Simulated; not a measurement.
Base system: a 24-atom supercell of C in the diamond structure (space group Fd-3m, No. 227; a = 3.5538 Å) at its relaxed geometry.

The values are results of PBEsol (PAW; 420 eV plane waves; without spin-orbit coupling), not measurements.

For the base:

The pressure is 0.0 GPa.

One thing is altered: one C atom is added in an open site, starting 1.45 Å from the nearest host atom, atoms relaxed at fixed cell, starting from a slightly rattled geometry.

What happens to the pressure and largest displacement of a host atom from its site in the perfect cell?

The pressure goes from zero to 31.7 GPa; the largest displacement of a host atom from its site in the perfect cell comes out as 0.39 Å.

These values belong to the structure reached from this start, not to the ⟨100⟩ split interstitial, which is the lowest form of the self-interstitial in diamond. Other spin states of the defect were not ruled out. The cell is small, so the values are those of an ordered compound at a high defect concentration; dilute-limit values will differ. Seeded moments were not kept for C interstitial (started 1.45 Å from the nearest host atom). The defect cell is spin-polarised and ends with 0.0 μB.
